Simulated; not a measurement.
## A computed series for CdTe: response to strain

Consider CdTe in the zinc blende structure (space group F-43m, No. 216; a = 6.558 Å).

Strains are applied to the cell and any free atomic positions relax.

Computed with DFT with r2SCAN, PAW potentials and a 500 eV plane-wave cutoff, no spin-orbit coupling.

Candidates:
(a) isotropic strain −2.50 %
(b) isotropic strain −1.50 %
(c) isotropic strain −2.00 %
(d) isotropic strain −3.00 %

Notes on the quantities. energy relative to the base: free energy F.

**Question.** Order them by energy relative to the base, highest first.

**Answer.** (d) isotropic strain −3.00 % (+40 meV/atom), (a) isotropic strain −2.50 % (+27 meV/atom), (c) isotropic strain −2.00 % (+17 meV/atom), (b) isotropic strain −1.50 % (+9.5 meV/atom)

No phonon test of stability was made.
